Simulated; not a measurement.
# Effect of x(Zr) = 0.5, 4 atoms, Fd-3m on Nb

Consider Nb in the bcc (W type) structure (space group Im-3m, No. 229; a = 3.271 Å).

The other end (x = 1) is Zr in the bcc (W type) structure (space group Im-3m, No. 229; a model cell): 21.81 Å³/atom, gap zero; this end may not be an ambient phase.

The change: a fraction x = 0.5 of the Nb sites is given to Zr, ordered in a cell of 4 atoms (starting symmetry Fd-3m) and fully relaxed.

Method: PBEsol, PAW, 420 eV (no spin-orbit coupling). Settings: 12×12×12 k-points, 0.05 eV Fermi–Dirac smearing, for the changed cell.

The volume per atom rises by 1.91 Å³, from 17.50 Å³ to 19.41 Å³ and the shortest interatomic distance goes up by 0.099 Å, from 2.833 Å to 2.932 Å. The band gap remains zero and the mixing energy comes out as +0.06 eV/atom (to 0.01 eV only: unlike meshes or grids). The deviation of the volume from the linear (Vegard-type) interpolation is -1.3 %.

Cost of the whole job for the changed cell (relaxation, final SCF and bands): about 60 core-seconds (a rough figure).

Each cell is one ordered arrangement of few atoms, which overstates ordering effects compared with a random alloy. Stability against distortions was not tested. All final runs are without spin polarisation. This is not the structure that Zr has at room temperature and ambient pressure.
